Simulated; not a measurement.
The reference is CoPtO2 (space group R-3m, No. 166; a = 2.854 Å, c = 17.902 Å (hexagonal axes); not spin-polarised; relaxed with 0.1 eV smearing). Axes: x lies along a and z along c of the hexagonal cell.

The values are results of PBE (PAW, no spin-orbit coupling), not measurements.

Before the change:

- Shortest interatomic distance: 1.913 Å

One thing is altered: uniaxial strain ε_yy = +1.95 %, all other strain components held at zero, atoms relaxed at fixed cell.

Problem. How does this affect the shortest interatomic distance, energy relative to the base and stress?

Solution. The shortest interatomic distance rises by 0.0074 Å to 1.921 Å; the energy grows by 4.1 meV/atom; the stress (xx, yy, zz, yz, xz, xy; compression positive) is (-2.5, -6.3, -2.7, -0.1, 0.0, 0.0) GPa.

Whether these cells are dynamically stable was not tested. Starting moments died away, wholly or in part, for the base; another magnetic solution may exist. No Hubbard U is applied and the magnetic state is the run's own (CoPtO2 not spin-polarised; CoPtO2 non-magnetic); small cells can't hold the antiferromagnetic order that many such compounds have, so gaps and moments can be off. The final runs are not spin-polarised. An odd electron count without spin: CoPtO2.
